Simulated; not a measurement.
Consider a periodic stack without vacuum, rock-salt TiN (1 1 0) on tetragonal HfO2 (1 0 0), half a monolayer of La at both interfaces (film strained to the substrate, started from cuts of the bulks and a machine-learned relaxation): substrate slab Hf16O32, film N18Ti18La6, surface cells [[0, -1], [2, 0]] and [[1, -1], [1, 2]], film strained by -2.0 and +1.2 %, outermost planes HfO/HfO and NTi/NTi as cut, which need not be the usual terminations and can put a slab off its formula. Its start:

```yaml
crystal:
  lattice:
    - [5.26406, 0.00000, -0.00640]
    - [0.00000, 7.20873, -0.03938]
    - [-0.04126, 3.13279, 31.63927]
  atoms:
    - { symbol: Hf, position: [0.45913, 0.21986, 0.05147] }
    - { symbol: Hf, position: [0.54592, 0.74760, 0.04369] }
    - { symbol: Hf, position: [0.97853, 0.97117, 0.09570] }
    - { symbol: Hf, position: [0.04285, 0.45463, 0.10288] }
    - { symbol: O, position: [0.73876, 0.01189, 0.03702] }
    - { symbol: O, position: [0.60176, 0.47726, 0.01855] }
    - { symbol: O, position: [0.26573, 0.96020, 0.04977] }
    - { symbol: O, position: [0.12913, 0.37541, 0.04318] }
    - { symbol: O, position: [0.76333, 0.23560, 0.09659] }
    - { symbol: O, position: [0.86710, 0.70040, 0.08077] }
    - { symbol: O, position: [0.26263, 0.18380, 0.10968] }
    - { symbol: O, position: [0.37378, 0.62570, 0.09616] }
    - { symbol: Hf, position: [0.54407, 0.19785, 0.15710] }
    - { symbol: Hf, position: [0.47591, 0.68501, 0.15958] }
    - { symbol: Hf, position: [0.03704, 0.90977, 0.21430] }
    - { symbol: Hf, position: [0.97436, 0.43288, 0.21154] }
    - { symbol: O, position: [0.64446, 0.93094, 0.13691] }
    - { symbol: O, position: [0.74173, 0.46191, 0.15324] }
    - { symbol: O, position: [0.13902, 0.85143, 0.15179] }
    - { symbol: O, position: [0.24454, 0.42490, 0.16205] }
    - { symbol: O, position: [0.87397, 0.15994, 0.19516] }
    - { symbol: O, position: [0.77183, 0.68955, 0.20980] }
    - { symbol: O, position: [0.37096, 0.08212, 0.20994] }
    - { symbol: O, position: [0.27242, 0.65218, 0.21865] }
    - { symbol: Hf, position: [0.47330, 0.13929, 0.27308] }
    - { symbol: Hf, position: [0.52935, 0.65033, 0.27031] }
    - { symbol: Hf, position: [0.96208, 0.89309, 0.32201] }
    - { symbol: Hf, position: [0.02463, 0.36651, 0.32655] }
    - { symbol: O, position: [0.72642, 0.91398, 0.26624] }
    - { symbol: O, position: [0.64970, 0.38724, 0.25345] }
    - { symbol: O, position: [0.22886, 0.88174, 0.27501] }
    - { symbol: O, position: [0.14784, 0.31771, 0.26616] }
    - { symbol: O, position: [0.77179, 0.14441, 0.32290] }
    - { symbol: O, position: [0.84963, 0.61645, 0.31202] }
    - { symbol: O, position: [0.27703, 0.11056, 0.33223] }
    - { symbol: O, position: [0.35273, 0.54468, 0.32457] }
    - { symbol: Hf, position: [0.47829, 0.09761, 0.39021] }
    - { symbol: Hf, position: [0.41598, 0.58198, 0.39118] }
    - { symbol: Hf, position: [0.93777, 0.81453, 0.42919] }
    - { symbol: Hf, position: [0.89859, 0.36505, 0.43887] }
    - { symbol: O, position: [0.65772, 0.84839, 0.37645] }
    - { symbol: O, position: [0.66877, 0.35826, 0.38377] }
    - { symbol: O, position: [0.14679, 0.79255, 0.37493] }
    - { symbol: O, position: [0.17163, 0.33177, 0.38846] }
    - { symbol: O, position: [0.78693, 0.07766, 0.43722] }
    - { symbol: O, position: [0.67960, 0.59777, 0.44004] }
    - { symbol: O, position: [0.27446, 0.98633, 0.43989] }
    - { symbol: O, position: [0.16877, 0.57360, 0.44206] }
    - { symbol: N, position: [0.42561, 0.16233, 0.63555] }
    - { symbol: N, position: [0.09633, 0.48437, 0.63503] }
    - { symbol: N, position: [0.76522, 0.82105, 0.63101] }
    - { symbol: N, position: [0.92727, 0.13550, 0.68170] }
    - { symbol: N, position: [0.59472, 0.47413, 0.68207] }
    - { symbol: N, position: [0.26124, 0.80605, 0.68053] }
    - { symbol: N, position: [0.76175, 0.78635, 0.72921] }
    - { symbol: N, position: [0.43020, 0.11776, 0.72967] }
    - { symbol: N, position: [0.09305, 0.45449, 0.72966] }
    - { symbol: N, position: [0.26279, 0.76720, 0.77773] }
    - { symbol: N, position: [0.93057, 0.09941, 0.77728] }
    - { symbol: N, position: [0.59475, 0.43533, 0.77733] }
    - { symbol: N, position: [0.09863, 0.41598, 0.82506] }
    - { symbol: N, position: [0.76437, 0.74786, 0.82599] }
    - { symbol: N, position: [0.42906, 0.08175, 0.82506] }
    - { symbol: N, position: [0.60098, 0.39417, 0.87253] }
    - { symbol: N, position: [0.26578, 0.72814, 0.87504] }
    - { symbol: N, position: [0.92892, 0.06704, 0.87226] }
    - { symbol: Ti, position: [0.59633, 0.96765, 0.68058] }
    - { symbol: Ti, position: [0.26049, 0.30487, 0.68148] }
    - { symbol: Ti, position: [0.92686, 0.64315, 0.68032] }
    - { symbol: Ti, position: [0.75924, 0.32130, 0.64050] }
    - { symbol: Ti, position: [0.42742, 0.65325, 0.63793] }
    - { symbol: Ti, position: [0.09630, 0.99265, 0.63699] }
    - { symbol: Ti, position: [0.92759, 0.60132, 0.77658] }
    - { symbol: Ti, position: [0.59766, 0.93394, 0.77656] }
    - { symbol: Ti, position: [0.26244, 0.26811, 0.77643] }
    - { symbol: Ti, position: [0.09735, 0.95167, 0.73011] }
    - { symbol: Ti, position: [0.76166, 0.28574, 0.73073] }
    - { symbol: Ti, position: [0.42587, 0.62027, 0.73034] }
    - { symbol: Ti, position: [0.26574, 0.23282, 0.86829] }
    - { symbol: Ti, position: [0.93260, 0.55768, 0.86896] }
    - { symbol: Ti, position: [0.59723, 0.90232, 0.86834] }
    - { symbol: Ti, position: [0.43067, 0.58382, 0.82676] }
    - { symbol: Ti, position: [0.09773, 0.91183, 0.82596] }
    - { symbol: Ti, position: [0.76410, 0.24830, 0.82615] }
    - { symbol: La, position: [0.59320, 0.04622, 0.57492] }
    - { symbol: La, position: [0.94277, 0.63628, 0.57320] }
    - { symbol: La, position: [0.14473, 0.06820, 0.50605] }
    - { symbol: La, position: [0.07528, 0.88588, 0.93180] }
    - { symbol: La, position: [0.92468, 0.28432, 0.98427] }
    - { symbol: La, position: [0.46322, 0.52595, 0.93462] }
```

The start was prepared with a machine-learned potential, and the result is one local minimum, with the in-plane cell held and forces under 0.04 eV/Å; the film can end far from its bulk form.

Level of theory: PBE (plane waves to 420 eV, PAW). No spin–orbit coupling; the runs are not spin-polarised; PBE gaps are too small against experiment. Its k-point mesh 5×4×1, Fermi–Dirac width 0.05 eV.

Q: Predict the relaxed interface.

A: 
| Property | Value |
|---|---|
| interface area | 37.9 Å² |
| period | 29.76 Å |
| gaps between the outermost atoms of HfO2 and of the film at the two interfaces, La counted with the film | 1.30 and 1.80 Å |
| Hf–La contacts across the interfaces within 1.22 times the sum of covalent radii | 22, mean 3.93 Å |
| La–O contacts across the interfaces within 1.22 times the sum of covalent radii | 11, mean 2.75 Å |
